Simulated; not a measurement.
**NaCl, pressure series**

Base system: NaCl in the rock salt structure (space group Fm-3m, No. 225; a = 5.6014 Å).

Cell and atoms are relaxed at each pressure.

Computed with PBEsol (PAW, no SOC), earlier PAW set.

Notes on the quantities. hole mass: degenerate bands, along [100]; enthalpy: H = E + PV relative to the base's energy.

| case | band gap | density | hole mass | electron mass | enthalpy |
|---|---|---|---|---|---|
| base | 5.01 eV | 2.21 g/cm³ | 0.60, 2.7, 2.7 mₑ (at Γ) | 0.39 mₑ (at Γ) | – |
| pressure −2 GPa | 4.67 eV | 2.00 g/cm³ | – | 0.40 mₑ (at Γ) | -0.29 eV/atom |
| pressure −1 GPa | 4.86 eV | 2.12 g/cm³ | 0.62, 2.8, 2.8 mₑ (at Γ) | 0.39 mₑ (at Γ) | -0.14 eV/atom |
| pressure 3 GPa | 5.39 eV | 2.42 g/cm³ | 0.55, 2.4, 2.4 mₑ (at Γ) | 0.38 mₑ (at Γ) | +0.39 eV/atom |
| pressure 7 GPa | 5.78 eV | 2.64 g/cm³ | 0.51, 2.2, 2.2 mₑ (at Γ) | 0.37 mₑ (at Γ) | +0.87 eV/atom |
| pressure 15 GPa | 6.40 eV | 2.96 g/cm³ | 0.47, 1.9, 1.9 mₑ (at Γ) | 0.37 mₑ (at Γ) | +1.73 eV/atom |
| pressure 30 GPa | 6.86 eV | 3.38 g/cm³ | 0.43, 1.7, 1.7 mₑ (at Γ) | – | +3.17 eV/atom |
| pressure 50 GPa | 6.37 eV | 3.79 g/cm³ | 0.40, 1.5, 1.5 mₑ (at Γ) | 1.1 mₑ along k, 0.33 mₑ across (at X) | +4.85 eV/atom |
| pressure 75 GPa | 5.84 eV | 4.19 g/cm³ | 0.38, 1.3, 1.3 mₑ (at Γ) | 1.1 mₑ along k, 0.30 mₑ across (at X) | +6.75 eV/atom |
| pressure 100 GPa | 5.38 eV | 4.53 g/cm³ | 0.36, 1.2, 1.2 mₑ (at Γ) | 1.1 mₑ along k, 0.28 mₑ across (at X) | +8.48 eV/atom |

Load acts through the strain it causes; cell and atoms are relaxed under it. Effective masses come from finite differences of ±0.01 Å⁻¹. Along k means along the line from Γ to the band edge. Whether these cells are dynamically stable was not tested. No other phases were tried under pressure.
